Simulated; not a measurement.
(BeTe)4/(ZnSe)5 zinc blende (111) superlattice on Ge

A (111) superlattice of 4 double layers of BeTe and 5 of ZnSe (both in the zinc blende type), in-plane lattice that of Ge; the cell holds Be4Te4Zn5Se5. Offsets are the edge of ZnSe less that of BeTe.

Values marked by level come from PBE (plane waves to 420 eV, PAW); r2SCAN (plane waves to 500 eV, PAW); HSE06 (plane waves to 420 eV, PAW); HSE06 with spin-orbit coupling (plane waves to 420 eV, PAW). Geometries and values that name no level are of the first. Values not marked SOC have no spin–orbit coupling. Its k-point mesh 9×9×1, Fermi–Dirac width 0.01 eV. HSE06 ran on meshes of its own (6×6×1, 6×6×2); its edges and gaps are taken over the mesh and over extra points off it, mostly where PBE has its edges.

```
Item                                                                                     Result
------------------------------------------------------------------------  ---------------------
period                                                                                  29.55 Å
in-plane lattice vector                                                                 4.075 Å
strain of bulk BeTe held on this lattice, in plane and along the normal   +1.75 %, then -0.66 %
strain of bulk ZnSe held on this lattice, in plane and along the normal   +0.52 %, then -0.31 %
PBE gap of the superlattice over the mesh and listed points off it                      0.78 eV
HSE06 gap of the superlattice over the mesh and listed points off it                    1.65 eV
r2SCAN gap of the superlattice over the mesh and listed points off it                   1.24 eV
HSE06+SOC gap of the superlattice over the mesh and listed points off it                1.34 eV
valence offset, ZnSe less BeTe (PBE)                                                   -0.50 eV
valence offset, ZnSe less BeTe (HSE06 edges on the PBE line-up)                        -0.69 eV
```

```xyz
18
Lattice="4.0750 0.0000 0.0000 -2.0375 3.5290 0.0000 0.0000 0.0000 29.5478" Properties=species:S:1:pos:R:3 pbc="T T T"
Be     0.0000     0.0000    -0.1374
Te     0.0000     0.0000     2.3152
Be     0.0000     2.3527     3.1083
Te     0.0000     2.3527     5.5607
Be     2.0375     1.1763     6.3561
Te     2.0375     1.1763     8.8095
Be     0.0000     0.0000     9.6008
Te     0.0000     0.0000    12.0435
Zn     0.0000     2.3527    13.1148
Se     0.0000     2.3527    15.5779
Zn     2.0375     1.1763    16.3985
Se     2.0375     1.1763    18.8778
Zn     0.0000     0.0000    19.6987
Se     0.0000     0.0000    22.1775
Zn     0.0000     2.3527    22.9971
Se     0.0000     2.3527    25.4768
Zn     2.0375     1.1763    26.2998
Se     2.0375     1.1763    28.7903
```
